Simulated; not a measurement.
A computed series for ZnCu2SnS4: response to strain

The parent structure is ZnCu$_{2}$SnS$_{4}$ (space group I-4, No. 82).

```xyz
8
Lattice="-2.6869 2.6869 5.3774 2.6869 -2.6869 5.3774 2.6869 2.6869 -5.3774" Properties=species:S:1:pos:R:3 pbc="T T T"
Cu     0.0000     0.0000     0.0000
Cu     0.0000     2.6869     2.6887
Zn     2.6869     0.0000     2.6887
Sn     0.0000     0.0000     5.3774
S      1.4435    -1.3949     6.7748
S      1.2920     1.2434    -1.3974
S      1.2434     4.0817     1.3974
S      1.3949     1.4435     3.9801
```

Cartesian axes are those of the cell as printed.

Strains are applied to the cell and any free atomic positions relax; under biaxial strain the out-of-plane vector relaxes too.

All numbers come from PBEsol/PAW, without spin-orbit coupling.

Notes on the quantities. in-plane stress: mean in-plane stress (compression positive); energy relative to the base: free energy F; band gap: uncertain: the Fermi level lies in a band; the base alone.

```csv
variant,in-plane stress,energy relative to the base,band gap,volume per atom
base,–,0 meV/atom,0.11 eV,19.41 Å³
"biaxial strain −2.25 %, plane normal [001], relaxed out of plane",+2.0 GPa,+5.5 meV/atom,0.14 eV,19.08 Å³
"biaxial strain −1.50 %, plane normal [001], relaxed out of plane",+1.3 GPa,+2.4 meV/atom,0.15 eV,19.19 Å³
"biaxial strain −0.75 %, plane normal [001], relaxed out of plane",+0.7 GPa,+0.6 meV/atom,0.15 eV,19.30 Å³
```

Stability against distortions was not tested. The final runs are not spin-polarised. The zero or small gap of ZnCu2SnS4 can change with the level of theory.
